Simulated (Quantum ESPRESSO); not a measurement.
Quantum ESPRESSO 7.5, DFT, PBE, plane waves, SSSP 1.1.2 efficiency PBE: hBN sheet, 2x2, atoms displaced (B4N4), 8 atoms. Basis and mesh were picked for this test and aren't claimed converged.

```
Item                                                      Value
----------------------------  ---------------------------------
cell                          5.01, 5.01, 20.00 Å; 90, 90, 120°
distance to the nearest atom                     1.40 to 1.44 Å
task                                                        scf
k mesh                                                    3×3×1
ecutwfc                                                   45 Ry
ecutrho                                                  360 Ry
occupations                                               fixed
conv_thr                                               8e-09 Ry
tprnfor                                                    true
tstress                                                   false
k-point pools (-nk)                                           2
diagonalization                                 david (default)
k-points computed                                             5
bands                                                        16
electrons                                                    32
G-vectors of the density                                 338341
FFT grid                                              60×60×240
```

One run each.

All on 8 ranks. Base settings, kept where nothing else is said: mixing_mode = plain (default), mixing_beta = 0.7 (default), mixing_ndim = 8 (default). The settings tried:
- mixing_mode = TF, mixing_beta = 1
- mixing_mode = TF, mixing_beta = 0.4
- mixing_ndim = 4
- mixing_mode = local-TF, mixing_beta = 0.1
- mixing_beta = 0.1
- mixing_beta = 1
- mixing_mode = local-TF, mixing_beta = 0.4
- mixing_beta = 0.2
- mixing_mode = TF, mixing_beta = 0.2
- mixing_mode = TF, mixing_beta = 0.1
- mixing_ndim = 2
- mixing_mode = local-TF, mixing_beta = 0.2
- mixing_beta = 0.4
- mixing_mode = local-TF
- mixing_mode = TF
- the base settings
- mixing_ndim = 16

**Question.** Which settings need the fewest SCF iterations, which the most, and do any fail to converge?

**Answer.** Fewest SCF iterations, with those close behind: mixing_ndim = 2 (14); mixing_ndim = 4 (14); mixing_ndim = 16 (14); the base settings (15); mixing_beta = 1 (15); mixing_mode = local-TF (16). Most among those that reach the base run's result: mixing_mode = TF, mixing_beta = 0.1 (71). All converged.

| setting | SCF iterations | end |
|---|---|---|
| mixing_ndim = 2 | 14 | converged |
| mixing_ndim = 4 | 14 | converged |
| mixing_ndim = 16 | 14 | converged |
| the base settings | 15 | converged |
| mixing_beta = 1 | 15 | converged |
| mixing_mode = local-TF | 16 | converged |
| mixing_beta = 0.2 | 18 | converged |
| mixing_beta = 0.4 | 22 | converged |
| mixing_mode = local-TF, mixing_beta = 0.4 | 22 | converged |
| mixing_mode = TF, mixing_beta = 1 | 27 | converged |
| mixing_mode = local-TF, mixing_beta = 0.2 | 27 | converged |
| mixing_mode = TF | 29 | converged |
| mixing_mode = TF, mixing_beta = 0.4 | 35 | converged |
| mixing_beta = 0.1 | 36 | converged |
| mixing_mode = local-TF, mixing_beta = 0.1 | 42 | converged |
| mixing_mode = TF, mixing_beta = 0.2 | 50 | converged |
| mixing_mode = TF, mixing_beta = 0.1 | 71 | converged |
